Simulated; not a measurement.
## Response to strain in K

Start from K in the bcc (W type) structure (space group Im-3m, No. 229; a = 5.288 Å; relaxed with 0.1 eV smearing). Axes: x, y, z lie along the cube axes.

Strains are applied to the cell and any free atomic positions relax; under biaxial strain the out-of-plane vector relaxes too.

All numbers come from PBE, without spin-orbit coupling.

Candidates:
(a) biaxial strain −1.00 %, plane normal [001], relaxed out of plane
(b) biaxial strain +1.00 %, plane normal [001], relaxed out of plane
(c) biaxial strain −0.50 %, plane normal [001], relaxed out of plane
(d) biaxial strain −2.00 %, plane normal [001], relaxed out of plane

**Question.** Order them by out-of-plane strain, lowest first.

**Answer.** (b) biaxial strain +1.00 %, plane normal [001], relaxed out of plane (-1.63 %), (c) biaxial strain −0.50 %, plane normal [001], relaxed out of plane (+0.86 %), (a) biaxial strain −1.00 %, plane normal [001], relaxed out of plane (+1.79 %), (d) biaxial strain −2.00 %, plane normal [001], relaxed out of plane (+3.76 %)

Stability against distortions was not tested.
